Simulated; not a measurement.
Rh with two functionals, uniaxial strain ε_zz = −2.01 %

Base system: Rh in the fcc (Cu type) structure (space group Fm-3m, No. 225; a = 3.832 Å; relaxed with 0.1 eV smearing). Axes: x, y, z lie along the cube axes.

(Cell as relaxed with PBE.)

Levels (PAW): PBE (420 eV, without spin-orbit coupling); r2SCAN (500 eV, scalar-relativistic without spin-orbit coupling).

Each level relaxes its own structure.

| base | PBE | r2SCAN |
|---|---|---|
| volume per atom | 14.07 Å³ | 13.73 Å³ |
| lattice parameter a | 7.241 bohr | 7.184 bohr |
| band gap | zero | zero |

Perturbation: uniaxial strain ε_zz = −2.01 %, all other strain components held at zero; the atoms relax in the strained cell.

| quantity | PBE | r2SCAN |
|---|---|---|
| pressure (mean of the normal stresses, compression positive) | 5.5 GPa | 6.1 GPa |
| energy relative to the base (free energy F) | +7.5 meV/atom | +8.0 meV/atom |
| shortest interatomic distance | 5.069 bohr | 5.029 bohr |

PBE's pressure lies 0.54 GPa below r2SCAN's; PBE's energy relative to the base lies 0.5 meV/atom below r2SCAN's; PBE's shortest interatomic distance lies 0.040 bohr above r2SCAN's (0.8 %). Neither level is exact; r2SCAN is the comparison here, not a measurement.

No phonon test of stability was made. The final runs are not spin-polarised.
